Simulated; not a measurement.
Take InPd in the CsCl type structure (space group Pm-3m, No. 221; a = 3.3063 Å; relaxed with 0.1 eV smearing) as the base. Axes: x, y, z lie along the cube axes.

(Cell as relaxed with PBE.)

Levels (PAW): PBE (420 eV, without spin-orbit coupling); PBEsol (420 eV, without spin-orbit coupling).

Each level relaxes its own structure.

| base | PBE | PBEsol |
|---|---|---|
| volume per atom | 18.07 Å³ | 17.13 Å³ |
| lattice parameter a | 3.306 Å | 3.248 Å |
| band gap | zero | zero |

Modification: tensor shear ε_xy = −1.33 % (engineering shear γ = -0.0266); the atoms relax in the strained cell.

| quantity | PBE | PBEsol |
|---|---|---|
| energy relative to the base (free energy F) | +1.7 meV/atom | +2.2 meV/atom |
| pressure (mean of the normal stresses, compression positive) | 0.1 GPa | 0.1 GPa |
| shortest interatomic distance | 2.838 Å | 2.788 Å |

PBE's energy relative to the base lies 0.4 meV/atom below PBEsol's; PBE's shortest interatomic distance lies 0.050 Å above PBEsol's (1.8 %); the two agree on the pressure. Neither level is exact; PBEsol is the comparison here, not a measurement.

Whether these cells are dynamically stable was not tested. All final runs are without spin polarisation.
